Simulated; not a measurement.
Consider CoSi (space group P2_13, No. 198; a = 4.431 Å; non-magnetic).

Structures relaxed with plane-wave PAW DFT at the PBE level (unnamed code 420 eV), no SOC, earlier PAW set.

Base:

Simulated powder pattern, Cu Kα1, λ = 1.54056 Å (kinematic, ideal powder, no thermal factors, no anomalous dispersion; the 8 strongest lines at most, above 2 %, up to 2θ = 90°):

```tsv
2θ (°)	I/Imax (%)	hkl
28.46	20	(110)
35.05	16	(111)
40.69	9.4	(200)
45.75	100	(210)
50.40	47	(211)
70.42	9.8	(311)
81.15	29	(312)
88.11	7.0	(400)
```

Now apply this change: cell and atoms relaxed at a pressure of 45 GPa.

Q: How do the reflections move or split?

A: 
Simulated powder pattern, Cu Kα1, λ = 1.54056 Å (kinematic, ideal powder, no thermal factors, no anomalous dispersion; the 8 strongest lines at most, above 2 %, up to 2θ = 90°):

| 2θ (°) | d (Å) | I/Imax (%) | hkl |
|---|---|---|---|
| 29.91 | 2.985 | 20 | (110) |
| 36.85 | 2.437 | 17 | (111) |
| 42.81 | 2.110 | 11 | (200) |
| 48.17 | 1.888 | 100 | (210) |
| 53.11 | 1.723 | 47 | (211) |
| 66.39 | 1.407 | 6.9 | (221) |
| 74.50 | 1.273 | 9.0 | (311) |
| 86.13 | 1.128 | 30 | (312) |

The indices refer to the base's conventional cell; one index is shown for lines that coincide.

Load acts through the strain it causes; cell and atoms are relaxed under it. Whether these cells are dynamically stable was not tested. Competing high-pressure phases were not computed. Starting moments died away, wholly or in part, for the base; another magnetic solution may exist. The final runs are not spin-polarised.
